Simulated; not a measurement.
# Response to strain in SrO

Start from SrO in the rock salt structure (space group Fm-3m, No. 225; a = 5.122 Å).

Strains are applied to the cell and any free atomic positions relax.

Calculations: PBEsol, no SOC.

Computed cases, in order: isotropic strain −3.00 %; isotropic strain −2.50 %; isotropic strain −2.00 %; isotropic strain −1.50 %; isotropic strain −1.00 %; isotropic strain −0.50 %; the unstrained base; isotropic strain +0.50 %; isotropic strain +1.00 %; isotropic strain +1.50 %; isotropic strain +2.00 %; isotropic strain +2.50 %; isotropic strain +3.00 %.

### Question
Between which two neighbouring cases does the gap turn between direct and indirect?

### Answer
Between isotropic strain −2.50 % (3.13 eV, direct at X) and isotropic strain −2.00 % (3.15 eV, indirect, Γ → X). The whole series: isotropic strain −3.00 %: 3.10 eV, direct at X; isotropic strain −2.50 %: 3.13 eV, direct at X; isotropic strain −2.00 %: 3.15 eV, indirect, Γ → X; isotropic strain −1.50 %: 3.16 eV, indirect, Γ → X; isotropic strain −1.00 %: 3.17 eV, indirect, Γ → X; isotropic strain −0.50 %: 3.19 eV, indirect, Γ → X; the unstrained base: 3.20 eV, indirect, Γ → X; isotropic strain +0.50 %: 3.21 eV, indirect, Γ → X; isotropic strain +1.00 %: 3.21 eV, indirect, Γ → X; isotropic strain +1.50 %: 3.22 eV, indirect, Γ → X; isotropic strain +2.00 %: 3.23 eV, indirect, Γ → X; isotropic strain +2.50 %: 3.23 eV, indirect, Γ → X; isotropic strain +3.00 %: 3.24 eV, indirect, Γ → X.

No phonon test of stability was made.
